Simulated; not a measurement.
Start from Ag in the fcc (Cu type) structure (space group Fm-3m, No. 225; a = 4.1485 Å). Axes: x, y, z lie along the cube axes.

Level of theory: PBE (PAW, no SOC).

Before the change:

```
Property                         Value
-----------------------------  -------
Pressure                       0.0 GPa
Shortest interatomic distance  2.933 Å
```

One thing is altered: tensor shear ε_yz = −2.25 % (engineering shear γ = -0.0450); the atoms relax in the strained cell.

Q: Predict the new pressure.

A: The pressure (mean of the normal stresses, compression positive) goes from zero to 0.2 GPa.

Q: What does the calculation give for the energy relative to the base after the change?

A: The energy grows by 3.3 meV/atom.

Q: Estimate the effect on the shortest interatomic distance.

A: The shortest interatomic distance drops by 0.066 Å to 2.867 Å.

Without a gap, meshes like the base's 19×19×19 leave anisotropic stresses uncertain by several tenths of a GPa, and small strain energies with them. Whether these cells are dynamically stable was not tested.
